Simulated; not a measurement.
A computed series for RuSi: response to strain

Take RuSi (space group P2_13, No. 198) as the base.

```xyz
8
Lattice="4.7359 0.0000 0.0000 0.0000 4.7359 0.0000 0.0000 0.0000 4.7359" Properties=species:S:1:pos:R:3 pbc="T T T"
Ru     0.6119     0.6119     0.6119
Ru     2.9799     1.7560     4.1240
Ru     4.1240     2.9799     1.7560
Ru     1.7560     4.1240     2.9799
Si     3.9669     3.9669     3.9669
Si     1.5989     3.1370     0.7691
Si     0.7691     1.5989     3.1370
Si     3.1370     0.7691     1.5989
```

Cartesian axes are those of the cell as printed.

Strains are applied to the cell and any free atomic positions relax; under biaxial strain the out-of-plane vector relaxes too; under stress the whole cell relaxes.

All numbers come from PBE (PAW; 420 eV plane waves; without spin-orbit coupling).

Only one of these has no band gap. Which?
A) biaxial strain −0.33 %, plane normal [001], relaxed out of plane
B) biaxial strain −4.80 %, plane normal [111], relaxed out of plane
C) strain tensor (xx, yy, zz, yz, xz, xy) = (+0.46, −0.59, +1.10, −0.42, +0.15, +0.42) %
D) tensor shear ε_xy = +0.56 %
E) uniaxial stress, 8 GPa compression along x

E, uniaxial stress, 8 GPa compression along x. Computed: biaxial strain −0.33 %, plane normal [001], relaxed out of plane: 0.21 eV; biaxial strain −4.80 %, plane normal [111], relaxed out of plane: 0.06 eV; tensor shear ε_xy = +0.56 %: 0.22 eV; strain tensor (xx, yy, zz, yz, xz, xy) = (+0.46, −0.59, +1.10, −0.42, +0.15, +0.42) %: 0.18 eV; uniaxial stress, 8 GPa compression along x: zero

Stability under load was not tested beyond the relaxation. All final runs are without spin polarisation. A zero or small gap of RuSi can be the functional's error rather than a property of the material.
